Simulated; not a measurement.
## One structure in several materials: (110) film, 12 layers, bare

Method: PBE (plane waves to 420 eV, PAW).

Model cells with vacuum, each cut from its own PBE crystal and relaxed in the symmetry of the start; in-plane lattice held, smallest surface cell. Spin was allowed only where a name says so.

Spin-orbit coupling is left out. Gaps are read on the k-mesh of each run (from 4 × 6 points for InAs to 7 × 10 for BN), so the true gap can be smaller.

```
material                                     gap (eV)
-------------------------------------------  --------
InP (zinc blende)                                   ?
SiC (zinc blende, 3C)                               ?
AlN (zinc blende, the less common polytype)      2.75
BN (zinc blende)                                 2.52
InAs (zinc blende)                               0.16
BP (zinc blende)                                 0.38
```

Task: Complete the blanks.

Result: 
- InP (zinc blende), gap (eV): 0.75
- SiC (zinc blende, 3C), gap (eV): 0.35
